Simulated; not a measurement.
**NbCo2 under a change: Co → Cu**

Take NbCo$_{2}$ in the cubic Laves (MgCu2 type) structure (space group Fd-3m, No. 227; a = 6.6461 Å; non-magnetic) as the base.

The change: full substitution Co → Cu, then cell and atoms are relaxed.

The values are results of DFT with PBEsol, PAW potentials and a 420 eV plane-wave cutoff, no SOC, not measurements. k-mesh 12×12×12 (Γ-centred); smearing 0.05 eV (Fermi–Dirac).

```csv
quantity,base,changed,shift
volume per atom,12.23 Å³,13.31 Å³,+1.08 Å³
density,9.54 g/cm³,9.15 g/cm³,-0.39 g/cm³
lattice parameter a,6.646 Å,6.837 Å,+0.191 Å
space group,Fd-3m (No. 227),Fd-3m (No. 227),–
band gap,zero,zero,–
```

Final structure:

```xyz
6
Lattice="0.0000 3.4184 3.4184 3.4184 0.0000 3.4184 3.4184 3.4184 0.0000" Properties=species:S:1:pos:R:3 pbc="T T T"
Nb     3.4184     3.4184     3.4184
Nb     5.1275     5.1275     5.1275
Cu     0.8546     0.8546     0.8546
Cu     0.8546     2.5638     2.5638
Cu     2.5638     2.5638     0.8546
Cu     2.5638     0.8546     2.5638
```

Stability against distortions was not tested. As relaxed here, NbCu2 is a hypothetical phase, not in the database extracts checked. Starting moments died away, wholly or in part, for the base; another magnetic solution may exist. All final runs are without spin polarisation. NbCu2 has a high density of states at the Fermi level and may be magnetic at this level.
